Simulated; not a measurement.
TaC under a change: x(Te) = 0.25, 8 atoms, Pm-3m

Consider TaC in the rock salt structure (space group Fm-3m, No. 225; a = 4.440 Å).

The other end (x = 1) is TaTe in the rock salt structure (space group Fm-3m, No. 225; a hypothetical phase, not in the database extracts checked): 22.23 Å³/atom, gap zero; this end may not be an ambient phase.

It is then changed as follows: Te replaces 25.0 % of the C, ordered in a cell of 8 atoms (symmetry Pm-3m). Only the cell edge was relaxed: this symmetry fixes every atom's position, so the C–Ta and Te–Ta distances are forced to be equal, and the mixing energy holds for this constrained structure.

The values are results of PBEsol, without spin-orbit coupling, not measurements. Settings: 10×10×10 k-points, 0.05 eV Fermi–Dirac smearing, for the changed cell.

* **Volume per atom**: 14.12 Å³ (base 10.94 Å³)
* **Density**: 13.04 g/cm³ (base 14.64 g/cm³)
* **Shortest interatomic distance**: 2.417 Å (base 2.220 Å)
* **Band gap**: zero (base zero)
* **Mixing energy**: +1.10 eV/atom (to 0.01 eV only: unlike meshes or grids) (against an end that may be hypothetical)
* **Deviation of the volume from the linear (Vegard-type) interpolation**: +2.6 %
* **Mean first-shell distances**: C–Ta 2.417 Å (end compound 2.220 Å), Te–Ta 2.417 Å (end compound 2.812 Å)

These are small ordered cells, not random alloys; other orderings at the same x differ. No phonon test of stability was made. The final runs are not spin-polarised. An odd electron count without spin: TaC and TaTe. TaTe has a high density of states at the Fermi level and may be magnetic at this level.
